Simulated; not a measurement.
Consider the energy change from cell B to cell A (net 2 C taken out and 4 H taken out and 1 O added, other atoms rearranged, in a slab cell with four atoms a plane). Reaction: cell B + H2O (gas) → cell A + C2H6 (gas). A negative value means that the right-hand side lies lower.

Cell A: a slab of composition Zn17H4O19 built on ZnO (wurtzite, P6₃mc) (0001), with 33 atoms on that crystal's sites, 40 atoms, hexagonal cell of 6.56 Å (37.3 Å²), symmetry P1 within 0.02 Å, 14.5 Å thick under 15 Å of vacuum, in-plane vectors held at the crystal's; planes from bottom to top: H2 | O4 | Zn4 | O4 | Zn4 | O4 | Zn4 | Zn4O4 | O2 | H | Zn | O | H, its two faces unlike (dipole correction applied); foreign atoms: three times H bound to 1 O at 0.97 Å; H bound to 1 O at 0.98 Å; spin state with PBE: run without spin, k-point mesh 4×4×1.
```yaml
crystal:
  lattice:
    - [6.55878, 0.00000, 0.00000]
    - [3.27939, 5.68007, 0.00000]
    - [0.00000, 0.00000, 29.62788]
  atoms:
    - { symbol: O, position: [0.00047, 0.99039, 0.30205] }
    - { symbol: Zn, position: [0.17869, 0.16759, 0.32298] }
    - { symbol: O, position: [0.16715, 0.15511, 0.39151] }
    - { symbol: Zn, position: [0.00016, 0.99146, 0.41470] }
    - { symbol: O, position: [0.99518, 0.99073, 0.48217] }
    - { symbol: Zn, position: [0.17492, 0.15473, 0.49799] }
    - { symbol: O, position: [0.19402, 0.14021, 0.56331] }
    - { symbol: Zn, position: [0.99360, 0.02441, 0.59308] }
    - { symbol: O, position: [0.00003, 0.48798, 0.30234] }
    - { symbol: Zn, position: [0.15660, 0.64642, 0.32443] }
    - { symbol: O, position: [0.16957, 0.66107, 0.39060] }
    - { symbol: Zn, position: [0.00296, 0.49087, 0.41211] }
    - { symbol: O, position: [0.01018, 0.49231, 0.47926] }
    - { symbol: Zn, position: [0.16273, 0.66152, 0.50752] }
    - { symbol: O, position: [0.15505, 0.66809, 0.57763] }
    - { symbol: Zn, position: [0.01310, 0.46029, 0.59196] }
    - { symbol: O, position: [0.49975, 0.98842, 0.30273] }
    - { symbol: Zn, position: [0.65663, 0.14702, 0.32457] }
    - { symbol: O, position: [0.66943, 0.16186, 0.39077] }
    - { symbol: Zn, position: [0.50373, 0.98949, 0.41162] }
    - { symbol: O, position: [0.51178, 0.98957, 0.47866] }
    - { symbol: Zn, position: [0.66191, 0.16271, 0.50571] }
    - { symbol: O, position: [0.65037, 0.17272, 0.57492] }
    - { symbol: Zn, position: [0.51308, 0.97011, 0.58937] }
    - { symbol: O, position: [0.50046, 0.49032, 0.30189] }
    - { symbol: Zn, position: [0.67928, 0.66700, 0.32272] }
    - { symbol: O, position: [0.66795, 0.65410, 0.39121] }
    - { symbol: Zn, position: [0.49961, 0.49298, 0.41478] }
    - { symbol: O, position: [0.49375, 0.49430, 0.48231] }
    - { symbol: Zn, position: [0.67484, 0.65493, 0.49924] }
    - { symbol: O, position: [0.69175, 0.64358, 0.56532] }
    - { symbol: Zn, position: [0.50128, 0.52094, 0.59435] }
    - { symbol: H, position: [0.99913, 0.98963, 0.26926] }
    - { symbol: H, position: [0.49901, 0.48883, 0.26910] }
    - { symbol: O, position: [0.42267, 0.82179, 0.64219] }
    - { symbol: H, position: [0.53829, 0.74945, 0.66633] }
    - { symbol: O, position: [0.92944, 0.28602, 0.63912] }
    - { symbol: Zn, position: [0.14828, 0.12614, 0.68277] }
    - { symbol: O, position: [0.32483, 0.02399, 0.73309] }
    - { symbol: H, position: [0.25304, 0.12624, 0.75887] }
```

Cell B: a slab of composition C2H8O18Zn17 built on ZnO (wurtzite, P6₃mc) (0001), with 33 atoms on that crystal's sites, 45 atoms, hexagonal cell of 6.56 Å (37.3 Å²), symmetry P1 within 0.02 Å, 16.1 Å thick under 15 Å of vacuum, in-plane vectors held at the crystal's; planes from bottom to top: H2 | O4 | Zn4 | O4 | Zn4 | O4 | Zn4 | Zn4O4 | O2 | H | Zn | C2H4 | H, its two faces unlike (dipole correction applied); foreign atoms: three times H bound to 1 O at 0.97 Å; C2H5 bound through C to 1 Zn at 1.95 Å; spin state with PBE: run without spin, k-point mesh 4×4×1.
```yaml
crystal:
  lattice:
    - [6.55878, 0.00000, 0.00000]
    - [3.27939, 5.68007, 0.00000]
    - [0.00000, 0.00000, 30.64900]
  atoms:
    - { symbol: O, position: [0.99861, 0.01836, 0.28740] }
    - { symbol: Zn, position: [0.17687, 0.19553, 0.30762] }
    - { symbol: O, position: [0.16532, 0.18315, 0.37387] }
    - { symbol: Zn, position: [0.99837, 0.01941, 0.39624] }
    - { symbol: O, position: [0.99357, 0.01867, 0.46145] }
    - { symbol: Zn, position: [0.17314, 0.18274, 0.47678] }
    - { symbol: O, position: [0.19228, 0.16859, 0.53988] }
    - { symbol: Zn, position: [0.99322, 0.05327, 0.56937] }
    - { symbol: O, position: [0.99812, 0.51599, 0.28771] }
    - { symbol: Zn, position: [0.15479, 0.67436, 0.30902] }
    - { symbol: O, position: [0.16784, 0.68897, 0.37300] }
    - { symbol: Zn, position: [0.00107, 0.51887, 0.39376] }
    - { symbol: O, position: [0.00825, 0.52046, 0.45870] }
    - { symbol: Zn, position: [0.16032, 0.68992, 0.48599] }
    - { symbol: O, position: [0.15296, 0.69660, 0.55394] }
    - { symbol: Zn, position: [0.01155, 0.48789, 0.56792] }
    - { symbol: O, position: [0.49795, 0.01638, 0.28806] }
    - { symbol: Zn, position: [0.65474, 0.17505, 0.30918] }
    - { symbol: O, position: [0.66753, 0.18996, 0.37317] }
    - { symbol: Zn, position: [0.50191, 0.01744, 0.39329] }
    - { symbol: O, position: [0.51005, 0.01751, 0.45809] }
    - { symbol: Zn, position: [0.66069, 0.18992, 0.48427] }
    - { symbol: O, position: [0.65009, 0.19955, 0.55118] }
    - { symbol: Zn, position: [0.51022, 0.99909, 0.56538] }
    - { symbol: O, position: [0.49858, 0.51832, 0.28724] }
    - { symbol: Zn, position: [0.67735, 0.69496, 0.30740] }
    - { symbol: O, position: [0.66600, 0.68201, 0.37361] }
    - { symbol: Zn, position: [0.49772, 0.52093, 0.39647] }
    - { symbol: O, position: [0.49198, 0.52217, 0.46181] }
    - { symbol: Zn, position: [0.67313, 0.68312, 0.47806] }
    - { symbol: O, position: [0.68992, 0.67202, 0.54201] }
    - { symbol: Zn, position: [0.49902, 0.54802, 0.56874] }
    - { symbol: H, position: [0.99717, 0.01768, 0.25570] }
    - { symbol: H, position: [0.49723, 0.51681, 0.25554] }
    - { symbol: O, position: [0.42275, 0.85395, 0.61705] }
    - { symbol: H, position: [0.55260, 0.76507, 0.63719] }
    - { symbol: O, position: [0.93157, 0.31301, 0.61358] }
    - { symbol: Zn, position: [0.14094, 0.16428, 0.65863] }
    - { symbol: C, position: [0.27541, 0.09984, 0.71710] }
    - { symbol: C, position: [0.15677, 0.30242, 0.75005] }
    - { symbol: H, position: [0.27027, 0.94403, 0.72904] }
    - { symbol: H, position: [0.46335, 0.04433, 0.71376] }
    - { symbol: H, position: [0.24128, 0.25152, 0.78234] }
    - { symbol: H, position: [0.16531, 0.45826, 0.73958] }
    - { symbol: H, position: [0.96981, 0.35879, 0.75469] }
```

Reference: an isolated C2H6 molecule (singlet) in a box of 13 × 13 × 14 Å.

Reference: an isolated H2O molecule (singlet) in a box of 11 × 13 × 13 Å.

All numbers come from an electronic-structure code, plane waves with PAW, the program's default PAW set, cutoff 420 eV, 500 eV for r2SCAN. The structures are at rest with PBE, within the held lattices; other levels are single points on them. HSE06 runs on coarser k-point meshes, mended by the PBE difference between the two meshes. Neutral cells; Fermi-Dirac smearing of at most 0.05 eV in the solids, energies taken to zero width. The lattices are those relaxed with PBE or held as stated, so at other levels the solids can be strained, which adds to the spread. Larger cells are relaxed on a coarser mesh till forces fall under 0.03 eV/Å, which some starts already meet. A dispersion term (D3(BJ), or D4 for r2SCAN) was computed beside these levels and is taken off wherever the name lacks it. The PAW files were made for PBE and serve at the other functionals too. Space groups of crystals are read within 0.01 Å. Nuclei at rest; no vibrational terms. No structure search was made; lower ones may exist. No correction for cell size.

### Question
Give the value at the level r2SCAN.

### Answer
-0.74 eV, for cell B + H2O (gas) → cell A + C2H6 (gas).

### Question
How does the value move with the functional?

### Answer
```
Functional  value (eV)  less r2SCAN
----------  ----------  -----------
PBE              -0.64         0.10
HSE06            -0.69         0.05
```

The levels shown span 0.10 eV, from r2SCAN (-0.74) to PBE (-0.64).
